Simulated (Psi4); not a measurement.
Psi4 1.11, BP86/def2-svp: Hf(NMe)(OMe)(NMe2) (C[N]=[Hf]([O]C)[N](C)C), 20 atoms. The geometry is a generated start, not checked to be a minimum at this level.

```json
{
  "task": "energy",
  "method": "bp86",
  "basis": "def2-svp",
  "memory": "3 GB",
  "maxiter": "100",
  "keys_of_the_molecule_block": "symmetry c1",
  "scf_type": "df (default)",
  "e_convergence": "1e-06 (default)",
  "d_convergence": "1e-06 (default)",
  "dft_radial_points": "75 (default)",
  "dft_spherical_points": "302 (default)",
  "effective_core_potentials": "those of the basis set, past Kr",
  "basis_functions": "190",
  "grid_points": "421680"
}
```

```xyz
20

Hf    -1.1583     0.4834    -0.6041
N      0.1002     1.0724    -1.8726
C      1.2169     0.2436    -2.2058
H      1.6759    -0.2281    -1.3104
H      0.9414    -0.5563    -2.9227
H      2.0004     0.8444    -2.6853
O     -1.0947    -1.3214    -0.1049
C     -0.4334    -2.3069    -0.8150
H     -0.7303    -3.2941    -0.4264
H     -0.6786    -2.2768    -1.8897
H      0.6577    -2.2206    -0.6933
N     -0.6290     1.5160     1.0435
C      0.7878     1.2676     1.2331
C     -1.3841     0.9020     2.1287
H      1.1268     1.6901     2.1868
H      1.0156     0.1790     1.2445
H      1.3336     1.7528     0.4190
H     -1.1854    -0.1809     2.2153
H     -1.1070     1.3682     3.0848
H     -2.4555     1.0657     1.9745
```

Charge 0 and multiplicity 1 are set for this test and not shown to be the ground state.

With the defaults (diis = true, scf_initial_accelerator = adiis, damping_percentage = 0, guess = auto, which took SAD, soscf = false, soscf_start_convergence = 0.01, diis_max_vecs = 10, diis_start = 1) it converges in 13 SCF iterations. One run each on 2 threads, with these changes:
- soscf = true, soscf_start_convergence = 0.001
- guess = sap
- scf_initial_accelerator = none
- diis_start = 4
- diis_max_vecs = 20
- scf_initial_accelerator = ediis
- damping_percentage = 20
- guess = core
- diis = false, scf_initial_accelerator = none, damping_percentage = 60

Task: Which of these changes keep the SCF from converging, or lead it to another solution?

Result: No convergence: diis = false, scf_initial_accelerator = none, damping_percentage = 60 (the run ends without SCF convergence in 100 iterations). The rest reach the solution of the defaults.

| setting | SCF iterations | JK calls | end |
|---|---|---|---|
| soscf = true, soscf_start_convergence = 0.001 | 10 | 21 | same solution |
| diis_max_vecs = 20 | 12 | 13 | same solution |
| the defaults | 13 | 14 | same solution |
| scf_initial_accelerator = none | 13 | 14 | same solution |
| scf_initial_accelerator = ediis | 13 | 14 | same solution |
| guess = core | 17 | 17 | same solution |
| guess = sap | 18 | 18 | same solution |
| diis_start = 4 | 21 | 22 | same solution |
| damping_percentage = 20 | 27 | 28 | same solution |
| diis = false, scf_initial_accelerator = none, damping_percentage = 60 | 100 | 101 | no convergence |

An SOSCF iteration holds several JK calls; a Hückel guess adds calls on atoms. 1 further run of the study ended by our limits or in an error and is left out.
